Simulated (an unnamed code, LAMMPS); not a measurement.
Si well of 9 atomic layers along [001] in random Si0.7Ge0.3, interfaces sharp

Cell 16.67 × 16.67 × 49.64 Å, Si506Ge142, 648 atoms. Prepared with Tersoff's 1989 multicomponent potential (SiCGe.tersoff) run with LAMMPS: minimisation of the atomic positions in this fixed cell, which is under a tension of 3.0 GPa in that potential. 

That structure was relaxed on in the same fixed cell with PBE, support functions at accuracy medium on the grid of 370 eV (unnamed code). Basis: localised support functions (accuracy medium) on a full density matrix. k-points: zone centre alone; occupations: Fermi-Dirac, 0.010 eV; spin polarisation not allowed. Spin-orbit coupling is left out.

### Question
What does DFT change in the classical atomic positions, with the cell held fixed?

### Answer
The energy falls by 0.3 meV an atom over 3 steps; atoms move by 0.011 Å root mean square, 0.03 Å at most.
```tsv
quantity	classical minimum	after DFT steps
4-fold atoms (%)	100.0	100.0
spread of bond angles (°)	0.9	1.1
```
